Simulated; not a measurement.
Start from TiC in the rock salt structure (space group Fm-3m, No. 225; a = 4.333 Å; relaxed with 0.1 eV smearing). Axes: x, y, z lie along the cube axes.

(Cell as relaxed with PBE.)

Levels (PAW): PBE (420 eV, no spin-orbit coupling); PBEsol (420 eV, without spin-orbit coupling).

Each level relaxes its own structure.

| base | PBE | PBEsol |
|---|---|---|
| volume per atom | 10.17 Å³ | 9.89 Å³ |
| lattice parameter a | 4.333 Å | 4.293 Å |
| band gap | zero | zero |

The change: compressive biaxial strain of 0.28 % in the plane normal to [110], as in epitaxy on a mismatched substrate; the out-of-plane cell vector and the atoms relax.

| quantity | PBE | PBEsol |
|---|---|---|
| mean in-plane stress (compression positive) | +1.5 GPa | [?] |
| volume per atom | 10.13 Å³ | [?] |
| energy relative to the base (free energy F) | +0.3 meV/atom | [?] |

Question: Predict the PBEsol column.

Answer: 
- mean in-plane stress (compression positive), PBEsol: +1.6 GPa
- volume per atom, PBEsol: 9.85 Å³
- energy relative to the base (free energy F), PBEsol: +0.3 meV/atom

PBE's volume per atom lies 0.28 Å³ above PBEsol's (2.8 %); the two agree on the energy relative to the base. Neither level is exact; PBEsol is the comparison here, not a measurement.

No phonon test of stability was made. The base started in Pnma and relaxed to Fm-3m at this level. All final runs are without spin polarisation.
